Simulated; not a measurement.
Take BeSe in the zinc blende structure (space group F-43m, No. 216; a = 5.129 Å) as the base.

Now apply this change: every Se is replaced by Te; the structure is relaxed again.

Levels (PAW): PBEsol (420 eV, without spin-orbit coupling); r2SCAN (500 eV, without spin-orbit coupling); HSE06 (420 eV, no SOC).

One geometry, relaxed with PBEsol, under each level:

Notes on the quantities. hole mass: degenerate bands, along [100].

```tsv
level	band gap	lowest conduction level above the VBM at special points	electron mass	hole mass	pressure
PBEsol	1.84 eV	X 1.84 eV; K 2.61 eV; U 2.61 eV; L 3.08 eV	1.4 mₑ along k, 0.25 mₑ across (at X)	0.20, 0.33, 0.33 mₑ (at Γ)	0.1 kbar
r2SCAN	2.31 eV	X 2.31 eV; K 3.06 eV; U 3.06 eV; L 3.59 eV	1.9 mₑ along k, 0.25 mₑ across (at X)	0.21, 0.33, 0.33 mₑ (at Γ)	17.6 kbar
HSE06	2.62 eV	X 2.62 eV; K 3.41 eV; U 3.41 eV; Γ 4.46 eV	–	–	–
```

Single points use the geometry relaxed with PBEsol. Their cutoffs differ, which shifts pressures a little. HSE06 gaps are upper bounds (no full band path), and L was not computed under HSE06, so its absence from that row does not place it above Γ. Spin-orbit coupling, missing from the scalar runs, can matter with Te. Effective masses come from finite differences of ±0.01 Å⁻¹. Along k means along the line from Γ to the band edge. No phonon test of stability was made.
